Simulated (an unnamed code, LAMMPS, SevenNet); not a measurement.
Fluorite ZrO2 (high-temperature phase), bulk modulus B0

Reference value: 248 GPa (measured, room temperature, yttria-stabilised, extrapolated to 0 % yttrium; as tabulated in Shin et al. (2018), arXiv:1708.09424). Measurements scatter widely: elastic constants of yttria-stabilised crystals give clearly lower bulk moduli, so even the signs of the smaller differences are uncertain.

| level (code) | value (GPa) | cell (Å³/atom) | difference (%) |
|---|---|---|---|
| ionic model pedone2006 (rigid ions, LAMMPS) | 303 | 11.01 | +22 |
| SevenNet-l3i5 | 233 | 11.38 | -6.0 |
| LDA (unnamed code) | 271 | 10.58 | +9.3 |
| PBE (unnamed code) | 236 | 11.16 | -4.8 |
| rVV10 (unnamed code) | 235 | 11.33 | -5.2 |
| r²SCAN-D4 (unnamed code) | 259 | 10.92 | +4.4 |
| B3LYP (VWN-RPA form) (unnamed code) | 248 | 11.16 | 0.0 |
| r²SCAN0 (unnamed code) | 275 | 10.80 | +10.9 |
| Hartree–Fock (unnamed code) | 280 | 11.07 | +12.9 |

The reference is not for a static lattice or low temperature, so close values are not ranked against it.

The reference isn't brought to a static lattice, while the calculations are for one, so the differences are not the levels' errors alone. A static lattice is as a rule stiffer than a warm one, by over a tenth in soft solids.  At every level, symmetry holds this phase in the static calculation, where it need not be a minimum. Each level is taken at its own relaxed cell. Cutoffs and k meshes differ between the levels. The unnamed code's density-functional and Hartree–Fock values are scalar-relativistic unless marked +SOC, with PAW data made under PBE.

Empirical potentials (ionic model pedone2006) are fitted to chosen data: where that held the value shown, agreement is built in, and what lay outside the fit can be far off. Machine-learned potentials (SevenNet-l3i5) are trained on DFT data: a solid inside that data is no test of them.

Differences are worked out from the printed values.

The unnamed code is a first-principles code.
